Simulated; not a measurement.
**By hand: energy of the reaction between neutral defects in GaAs (zinc blende, F-43m)**

Subject: the energy of the reaction between neutral defects in GaAs (zinc blende, F-43m). Reaction: cell B + 2 H (atom) → cell A. The sign is products less reactants.

A: a supercell of 64 sites of GaAs (zinc blende, F-43m) with a bent NH₂ group in place of one As atom (N with 2 H at 1.03 Å; the two H are equivalent by symmetry and 1.6 Å apart); spin state with PBE: run without spin.

B: a supercell of 64 sites of GaAs (zinc blende, F-43m) with N on an As site (4 Ga at 2.08 Å); spin state with PBE: run without spin.

An isolated H atom (doublet) in a box of 11 × 11 × 12 Å.

Method: PAW, neutral cells at 0 K with nuclei at rest, on structures from PBE+D3(BJ). The program runs with its PAW set soft_1. Other levels take these structures. The lattices are those relaxed with PBE+D3(BJ), so at other levels the solids can be strained, which adds to the spread. Larger cells are relaxed from a start prepared with the learned potential CHGNet till forces fall under 0.03 eV/Å, which some starts already meet. Cell A has symmetry Cmm2 within 0.02 Å and got no random move, so less symmetric positions, which may lie lower, weren't tried.

Total energies of the cells in eV, at zero smearing width. They compare only within one column; the weights balance every element.

```json
[
 {"cell": "A: GaAs:(NH2)_As", "atoms": "66", "weight": "+1", "PBE+D3(BJ)": "-272053.59414", "RPBE": "-272395.25592"},
 {"cell": "B: GaAs:N_As", "atoms": "64", "weight": "−1", "PBE+D3(BJ)": "-272022.21616", "RPBE": "-272364.16432"},
 {"cell": "H (atom)", "atoms": "1", "weight": "−2", "PBE+D3(BJ)": "-13.60410", "RPBE": "-13.74808"}
]
```

PBE+D3(BJ): (-272053.59414) − (-272022.21616) − 2 × (-13.60410) = -4.170 eV.

RPBE: (-272395.25592) − (-272364.16432) − 2 × (-13.74808) = -3.595 eV.

What follows from the PBE+D3(BJ) value: Per mole of the reaction as written, -4.170 eV × 96.485 = -402.3 kJ.
